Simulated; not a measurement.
The structure below was relaxed with PBEsol, no SOC.

Space group P-6m2 (No. 187); a = 2.9240 Å, b = 2.9240 Å, c = 2.8708 Å, α = 90.00°, β = 90.00°, γ = 120.00°

| atom | site | symmetry | x | y | z |
|---|---|---|---|---|---|
| N | 1a | -6m2 | 0.0000 | 0.0000 | 0.0000 |
| Ta | 1d | -6m2 | 0.3333 | 0.6667 | 0.5000 |

**Question.** Both sites hold one atom per cell. Rewrite the table as a CIF in P 1.

**Answer.** 
```cif
data_NTa
_chemical_formula_sum 'N1 Ta1'
_space_group_name_H-M_alt 'P 1'
_space_group_IT_number 1
_cell_length_a 2.92396
_cell_length_b 2.92396
_cell_length_c 2.87080
_cell_angle_alpha 90.000
_cell_angle_beta 90.000
_cell_angle_gamma 120.000
loop_
_space_group_symop_operation_xyz
  'x, y, z'
loop_
_atom_site_label
_atom_site_type_symbol
_atom_site_fract_x
_atom_site_fract_y
_atom_site_fract_z
_atom_site_occupancy
N1 N 0.00000 0.00000 0.00000 1
Ta1 Ta 0.33333 0.66667 0.50000 1
```
This is the conventional cell.

Whether these cells are dynamically stable was not tested. The final runs are not spin-polarised. The cell was made from WN by this change: W → Ta; the result has the WC-type structure, known for TaN as a phase made at high pressure (θ-TaN). This is not the structure that TaN has at room temperature and ambient pressure.
